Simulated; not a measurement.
A 97-atom cell of F interstitial in polar orthorhombic HfO2, charge −1, off equilibrium (a step of a relaxation). Calculation: PBE, PAW (plane waves to 420 eV). 2×2×2 shifted k-points, no spin polarisation. The relaxation began from host sites, with small random moves. Other starts of this defect can end lower.

```
97
Lattice="10.588 0.000 0.000 0.000 10.138 0.000 0.000 0.000 10.202" Properties=species:S:1:pos:R:3 pbc="T T T"
Hf     0.196     1.318     1.327
Hf     2.499     1.316     3.888
Hf     2.761     3.760     1.335
Hf     5.120     3.715     3.866
O      0.725     0.312     3.155
O      1.207     2.438    -0.115
O      1.479     2.631     2.636
O      1.951     0.263     0.602
O      3.336     4.719     3.152
O      3.847     2.357     0.060
O      4.074     2.354     2.599
O      4.564     4.716     0.594
Hf     0.186     1.345     6.427
Hf     2.491     1.335     8.954
Hf     2.826     3.715     6.419
Hf     5.117     3.726     8.985
O      0.732     0.309     8.198
O      1.224     2.713     5.141
O      1.442     2.730     7.667
O      1.947     0.330     5.705
O      3.356     4.721     8.242
O      3.874     2.339     5.155
O      4.095     2.344     7.704
O      4.594     4.723     5.693
Hf     0.169     6.354     1.296
Hf     2.468     6.431     3.871
Hf     2.818     8.757     1.318
Hf     5.127     8.787     3.870
O      0.695     5.449     3.195
O      1.179     7.801     0.043
O      1.421     7.796     2.599
O      2.185     5.678     0.642
O      3.376     9.776     3.139
O      3.918     7.474     0.014
O      4.068     7.406     2.621
O      4.594     9.809     0.588
Hf     0.183     6.404     6.442
Hf     2.513     6.435     8.992
Hf     2.829     8.774     6.435
Hf     5.149     8.789     8.966
O      0.717     5.408     8.302
O      1.212     7.781     5.153
O      1.440     7.785     7.693
O      1.942     5.408     5.706
O      3.382     9.750     8.236
O      3.869     7.409     5.153
O      4.118     7.409     7.688
O      4.593     9.796     5.687
Hf     5.451     1.366     1.317
Hf     7.777     1.358     3.852
Hf     8.072     3.768     1.294
Hf    10.431     3.704     3.862
O      6.010     0.343     3.137
O      6.510     2.729     0.036
O      6.710     2.730     2.599
O      7.231     0.366     0.588
O      8.662     4.728     3.131
O      9.156     2.399     0.073
O      9.372     2.350     2.587
O      9.414     5.031     0.352
Hf     5.483     1.347     6.420
Hf     7.785     1.362     8.970
Hf     8.128     3.713     6.402
Hf    10.390     3.731     9.037
O      6.029     0.355     8.237
O      6.511     2.718     5.138
O      6.741     2.721     7.689
O      7.241     0.339     5.686
O      8.654     4.718     8.165
O      9.166     2.335     5.143
O      9.393     2.341     7.715
O      9.895     4.714     5.683
Hf     5.426     6.435     1.312
Hf     7.768     6.415     3.855
Hf     8.105     8.803     1.313
Hf    10.415     8.762     3.861
O      5.992     5.415     3.144
O      6.515     7.804     0.055
O      6.719     7.796     2.596
O      7.065     5.413     0.583
O      8.657     9.790     3.142
O      9.134     7.496     0.030
O      9.376     7.399     2.564
O      9.861     9.823     0.578
Hf     5.488     6.413     6.423
Hf     7.798     6.380     9.020
Hf     8.125     8.781     6.422
Hf    10.422     8.791     8.963
O      6.015     5.400     8.240
O      6.517     7.792     5.150
O      6.763     7.769     7.708
O      7.239     5.401     5.670
O      8.656     9.807     8.231
O      9.157     7.400     5.139
O      9.389     7.407     7.695
O      9.883     9.784     5.687
F      0.655     4.160     1.109
```

Which atoms (counted from 1) feel the largest forces, and how much energy is released by the end of this relaxation?


```
atom     Fx     Fy     Fz  size (eV/Å)
----  -----  -----  -----  -----------
O60    0.33   0.32  -0.82         0.93
F97   -0.48   0.14   0.67         0.84
O6    -0.42   0.47   0.15         0.65
Hf51  -0.22  -0.35   0.35         0.53
Hf14   0.32  -0.23  -0.30         0.50
```
Relaxation lowers the energy by 1.60 eV.
